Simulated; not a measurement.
Effect of biaxial strain +1.25 %, plane normal [111], relaxed out of plane on LiF

Base system: LiF in the rock salt structure (space group Fm-3m, No. 225; a = 4.068 Å). Axes: x, y, z lie along the cube axes.

Modification: tensile biaxial strain of 1.25 % in the plane normal to [111], as in epitaxy on a mismatched substrate; the out-of-plane cell vector and the atoms relax.

Method: PBE (PAW; 420 eV plane waves; no spin-orbit coupling). k-mesh 14×14×14 (Γ-centred); smearing 0.05 eV (Fermi–Dirac).

The volume per atom grows by 0.17 Å³ to 8.59 Å³ and the space group becomes R-3m (No. 166) (base: Fm-3m (No. 225)). The shortest interatomic distance grows by 0.014 Å, from 2.034 Å to 2.048 Å and the energy increases by 1.3 meV/atom. The band gap shrinks by 0.23 eV to 8.60 eV and the gap character stays direct at Γ. The electron mass becomes 0.85 mₑ (at Γ) (base: 0.86 mₑ (at Γ)) and the valence-band top at Γ (three highest levels, from the VBM) comes out as 0.00, -0.08, -0.08 eV. The out-of-plane strain is -0.46 % and the ratio −ε⊥/ε∥ comes out as 0.37. The mean in-plane stress (compression positive) comes out as -2.0 GPa.

Masses are band curvatures over ±0.01 Å⁻¹ around the edge. Whether these cells are dynamically stable was not tested. Labels are those of the standard path for the cell's own space group.
